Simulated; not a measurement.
Start from Se (space group P3_121, No. 152; a = 4.5057 Å, c = 4.9913 Å; made of chains).

The other end (x = 1) is Te (space group P3_121, No. 152; made of chains): 36.43 Å³/atom, gap 0.54 eV.

Level of theory: plane-wave PAW DFT at the r2SCAN level (unnamed code 500 eV), without spin-orbit coupling.

Te replaces a fraction x of Se; each row is one arrangement (x, atoms in the cell, starting space group or random), fully relaxed.

One change was made to it. Results:

```tsv
quantity	base	after
gap character (in this cell's own zone, which can be folded)	–	indirect, Y₂ → C₂
volume per atom	29.25 Å³	31.36 Å³
```

Question: What was done to the base?
A. x(Te) = 0.5, 6 atoms, P1
B. x(Te) = 0.667, 6 atoms, P1
C. x(Te) = 0.667, 6 atoms, P2
D. x(Te) = 0.333, 6 atoms, C2 (arrangement A)

Answer: D, x(Te) = 0.333, 6 atoms, C2 (arrangement A). For comparison, the gap character in the other runs: x(Te) = 0.667, 6 atoms, P1 gives direct at k = (0.286, -1/2, 0) in the run's primitive reciprocal basis; x(Te) = 0.667, 6 atoms, P2 gives indirect, E → C₂–Y₂ (38 % along); x(Te) = 0.5, 6 atoms, P1 gives indirect, k = (0.143, -1/2, 0) → k = (0.286, -1/2, 0) in the run's primitive reciprocal basis.

These are small ordered cells, not random alloys; other orderings at the same x differ. Spin-orbit coupling, missing from the scalar runs, can matter with Te. Stability against distortions was not tested. No dispersion term is included, though the crystal is made of layers, chains or molecules, so its spacings can come out too wide. Labels are those of the standard path for the cell's own space group.
